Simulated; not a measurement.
Zinc-blende AlN (metastable; the ground state is wurtzite) under load (space group I-4m2): band-edge transport data

Given:

```xyz
2
Lattice="0.0000 2.3369 1.8307 2.3369 0.0000 1.8307 2.3369 2.3369 0.0000" Properties=species:S:1:pos:R:3 pbc="T T T"
Al     0.0000     0.0000     0.0000
N      1.1684     1.1684     0.9154
```

Computed with r2SCAN with spin-orbit coupling, rigid bands (plane waves, PAW). Condition of this run: uniaxial stress along [001] of 13.5 GPa (compression positive) (the target of the relaxation). Geometry: cell and atoms relaxed with PBEsol, then loaded as said.

```
Item                                                                                                                                                              Result
---------------------------------------------------------------------------------------------------------------------------------------  -------------------------------
band gap                                                                                                                                                         3.35 eV
electron conductivity mass (300 K, dilute)                                                                                               0.49 (x), 0.49 (y), 0.31 (z) mₑ
hole conductivity mass (300 K, dilute)                                                                                                   1.60 (x), 1.60 (y), 0.41 (z) mₑ
effective density of states N_c (300 K)                                                                                                                      6.8e18 cm⁻³
effective density of states N_v (300 K)                                                                                                                      2.3e19 cm⁻³
density-of-states mass, electrons                                                                                                                                0.42 mₑ
density-of-states mass, holes                                                                                                                                    0.94 mₑ
Seebeck coefficient, n-type 1e19 cm⁻³, 300 K                                                                                                                   -192 μV/K
best n-type power factor at 300 K for τ = 10 fs (best axis; densities from 1e16 to 1e21 cm⁻³ tried, whether or not they can be reached)      3.7 μW/(cm·K²) at 3e19 cm⁻³
Seebeck coefficient, p-type 1e19 cm⁻³, 300 K                                                                                                                    293 μV/K
```

Rigid bands; masses and Seebeck coefficients take one relaxation time τ for all states and one kind of carrier; polarons and phonon drag are left out. Geometry: cell and atoms relaxed with PBEsol.
